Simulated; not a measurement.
Starting structure for Hf on the 1x1 (0001) surface of hcp Ru, one in a 2x2 cell, started at the site 'hollow Ru-Ru-Ru over Ru at depth 2.1 Å'.

```xyz
17
Lattice="5.4428 0.0000 0.0000 -2.7214 4.7136 0.0000 0.0000 0.0000 25.5000" Properties=species:S:1:pos:R:3 pbc="T T T"
Ru     1.3607     0.7856     9.5965
Ru     0.0000     3.1424     9.5965
Ru     4.0821     0.7856     9.5965
Ru     2.7214     3.1424     9.5965
Ru     0.0000     1.5712    11.6704
Ru    -1.3607     3.9280    11.6704
Ru     2.7214     1.5712    11.6704
Ru     1.3607     3.9280    11.6704
Ru     1.3607     0.7856    13.8296
Ru     0.0000     3.1424    13.8296
Ru     4.0821     0.7856    13.8296
Ru     2.7214     3.1424    13.8296
Ru     0.0000     1.5712    15.9035
Ru    -1.3607     3.9280    15.9035
Ru     2.7214     1.5712    15.9035
Ru     1.3607     3.9280    15.9035
Hf     1.3607     0.7856    18.8035
```

Calculation: PBE (plane waves to 420 eV, PAW).

Set-up: 17 atoms, 6.3 Å thick at the start under the adsorbate (thin: gaps and levels are the slab's own); mesh 6x6x1; 0.1 eV smearing; dipole correction on; 8 atoms held, the rest relaxed; start symmetry kept, larger cells not searched; spin-polarised, no spin-orbit, no U, no dispersion correction. Held atoms (counted from 1): 1, 2, 3, 4, 5, 6, 7, 8.

### Question
Which atoms move most when this structure relaxes, how far, and what energy is gained?

### Answer
the energy falls by 3.47 eV. The run ends with a moment of 0.0 μB a cell. At the end Hf is bonded to 3 Ru, at 2.50 Å. In PBE it is, or lies within 0.03 eV of, the lowest of the starts that converged. Moves over a fifth of the largest (Å, atoms counted from 1):…

```json
[
 {"atom": "Hf17", "Δx": "0.00", "Δy": "0.00", "Δz": "-0.98"}
]
```

Path of the relaxation:

| step | E − E_final (eV) | largest force component (eV/Å) |
|---|---|---|
| 1 | 3.471 | 3.500 |
| 2 | 2.568 | 4.246 |
| 3 | 1.564 | 4.371 |
| 4 | 0.699 | 3.413 |
| 5 | 0.203 | 1.103 |
| 6 | 0.007 | 0.227 |
| 7 | 0.001 | 0.053 |
| 8 | 0.000 | 0.010 |
